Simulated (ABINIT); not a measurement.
A self-consistent single point of AlSn (P-6m2, 2 atoms in the cell) with ABINIT

Method of the run: LDA (PW92), norm-conserving pseudopotentials (PseudoDojo nc-sr-04 LDA standard) (plane waves; ABINIT 10.0.3).

Input as run:

```
# AlSn, PseudoDojo nc-sr-04 LDA standard
pp_dirpath "./"
pseudos "Al.upf, Sn.upf"
acell 3*1.0 Angstrom
rprim
         4.1981100532   -0.0000000123    0.0000000000
        -2.0990550159    3.6356699601    0.0000000000
         0.0000000000    0.0000000000    3.3068500000
natom 2
ntypat 2
znucl 13 50
typat 1 2
xcart
         0.0000000000    0.0000000000    0.0000000000
         0.0000000135    4.5802803283    3.1245204176
ecut 72 Ry
occopt 7
tsmear 0.00367493
nband 14
kptopt 1
ngkpt 7 7 8
nshiftk 1
shiftk 0 0 0
nstep 100
toldfe 1.0e-09
prtwf 0
prtden 0
enunit 2
```

Output, abridged:

```
 Symmetries : space group P-6 m 2 (#187); Bravais hP (primitive hexag.)

 -outvars: echo values of preprocessed input variables --------
            acell      1.8897261329E+00  1.8897261329E+00  1.8897261329E+00 Bohr
             ecut      3.60000000E+01 Hartree
           enunit           2
              ixc       -1012
         kptrlatt        7    0    0      0    7    0      0    0    8
          kptrlen      4.99923269E+01
            natom           2
            nband          14
            ngfft          45      45      36
             nkpt          40
            nstep         100
             nsym          12
           ntypat           2
           occopt           7
            rprim      4.1981100532E+00 -1.2300000000E-08  0.0000000000E+00
                      -2.0990550159E+00  3.6356699601E+00  0.0000000000E+00
                       0.0000000000E+00  0.0000000000E+00  3.3068500000E+00
          spgroup         187
           toldfe      1.00000000E-09 Hartree
           tsmear      3.67493000E-03 Hartree
            typat      1  2
             xred      0.0000000000E+00  0.0000000000E+00  0.0000000000E+00
                       3.3333333333E-01  6.6666666667E-01  5.0000000000E-01
            znucl       13.00000   50.00000

== DATASET  1 ==================================================================

 Real(R)+Recip(G) space primitive vectors, cartesian coordinates (Bohr,Bohr^-1):
 R(1)=  7.9332783 -0.0000000  0.0000000  G(1)=  0.1260513  0.0727757  0.0000000
 R(2)= -3.9666391  6.8704205  0.0000000  G(2)=  0.0000000  0.1455515  0.0000000
 R(3)=  0.0000000  0.0000000  6.2490409  G(3)=  0.0000000  0.0000000  0.1600246
 Unit cell volume ucvol=  3.4060371E+02 bohr^3
 Angles (23,13,12)=  9.00000000E+01  9.00000000E+01  1.20000000E+02 degrees

 getcut: wavevector=  0.0000  0.0000  0.0000  ngfft=  45  45  36
         ecut(hartree)=     36.000   => boxcut(ratio)=   2.05345

12 -1012 2 -1 1854                            pspcod,pspxc,lmax,lloc,mmax
     nproj     2     2     2

12 -1012 2 -1 1608                            pspcod,pspxc,lmax,lloc,mmax
     nproj     2     2     2

   5.61937844E+02                                ecore*ucvol(ha*bohr**3)

_setup2: Arith. and geom. avg. npw (full set) are    3513.360    3513.342

--- !BeginCycle
solver: {iscf: 7, nstep: 100, nline: 4, wfoptalg: 0, }
tolerances: {toldfe: 1.00E-09, }
...

     iter   Etot(hartree)      deltaE(h)  residm     vres2
 ETOT  1  -80.743890339765    -8.074E+01 5.508E-01 2.560E+00
 ETOT  2  -80.927972068126    -1.841E-01 1.738E-02 1.763E+00
 ETOT  3  -80.928264590259    -2.925E-04 2.290E-03 2.969E-01
 ETOT  4  -80.928299331365    -3.474E-05 1.171E-03 3.931E-03
 ETOT  5  -80.928299597244    -2.659E-07 1.615E-03 8.831E-04
 ETOT  6  -80.928299760931    -1.637E-07 4.436E-04 1.228E-05
 ETOT  7  -80.928299762035    -1.103E-09 4.767E-04 2.920E-07
 ETOT  8  -80.928299762079    -4.461E-11 1.231E-04 6.585E-10
 ETOT  9  -80.928299762080    -1.080E-12 1.115E-04 1.324E-11

 At SCF step    9, etot is converged :
  for the second time, diff in etot=  1.080E-12 < toldfe=  1.000E-09

 Cartesian components of stress tensor (hartree/bohr^3)
  sigma(1 1)=  1.04682676E-04  sigma(3 2)=  0.00000000E+00
  sigma(2 2)=  1.04682676E-04  sigma(3 1)=  0.00000000E+00
  sigma(3 3)=  1.04931435E-04  sigma(2 1)= -6.51795055E-14

 ----iterations are completed or convergence reached----

 reduced coordinates (array xred) for    2 atoms
       0.000000000000      0.000000000000      0.000000000000
       0.333333333333      0.666666666667      0.500000000000
 cartesian forces (eV/Angstrom) at end:
    1     -0.00000000000000     0.00000000000000    -0.00000000000000
    2      0.00000000000000    -0.00000000000000    -0.00000000000000
 frms,max,avg= 9.9413672E-27 1.7130271E-26   0.000E+00  0.000E+00  0.000E+00 e/A
 length scales=  1.889726132886  1.889726132886  1.889726132886 bohr
              =  1.000000000000  1.000000000000  1.000000000000 angstroms
 Fermi (or HOMO) energy (hartree) =   0.18867   Average Vxc (hartree)=  -0.35925
 Eigenvalues (hartree) for nkpt=  40  k points:
 kpt#   1, nband= 14, wtk=  0.00255, kpt=  0.0000  0.0000  0.0000 (reduced coord)
  -0.59290   -0.58943   -0.58943   -0.58837   -0.58837   -0.19607    0.18103    0.18103
   0.20992    0.28349    0.30510    0.30510    0.38161    0.41977
      occupation numbers for kpt#   1
   2.00000    2.00000    2.00000    2.00000    2.00000    2.00000    1.99670    1.99670
   0.00000    0.00000    0.00000    0.00000    0.00000    0.00000
 prteigrs : prtvol=0 or 1, do not print more k-points.

 Fermi (or HOMO) energy (eV) =   5.13394   Average Vxc (eV)=  -9.77574
 Eigenvalues (   eV  ) for nkpt=  40  k points:
 kpt#   1, nband= 14, wtk=  0.00255, kpt=  0.0000  0.0000  0.0000 (reduced coord)
 -16.13366  -16.03924  -16.03924  -16.01028  -16.01028   -5.33533    4.92619    4.92619
   5.71209    7.71418    8.30219    8.30219   10.38410   11.42263
 prteigrs : prtvol=0 or 1, do not print more k-points.

--- !EnergyTerms
comment             : Components of total free energy in Hartree
kinetic             :  4.75320988932809E+01
hartree             :  2.19615018244028E+01
xc                  : -2.27722721752566E+01
Ewald energy        : -4.57656872063474E+01
psp_core            :  1.64982890436046E+00
local_psp           : -6.17785765170415E+01
non_local_psp       : -2.17551402348574E+01
internal            : -8.09282465114588E+01
'-kT*entropy'       : -5.32506214272966E-05
total_energy        : -8.09282997620802E+01
total_energy_eV     : -2.20217102996311E+03
band_energy         : -5.67315691892444E+00
...

-Cartesian components of stress tensor (GPa)         [Pressure= -3.0823E+00 GPa]
- sigma(1 1)=  3.07987015E+00  sigma(3 2)=  0.00000000E+00
- sigma(2 2)=  3.07987015E+00  sigma(3 1)=  0.00000000E+00
- sigma(3 3)=  3.08718889E+00  sigma(2 1)= -1.91764694E-09

 Calculation completed.
```

The run converged in 9 iterations.

The starting cell comes from a database of computed structures (which also holds hypothetical and non-ambient phases and stackings), without a prior relaxation at this level. With a pressure of about -3 GPa the cell is away from its equilibrium volume at this level.

Cost on one core of a shared machine: roughly 40 s.
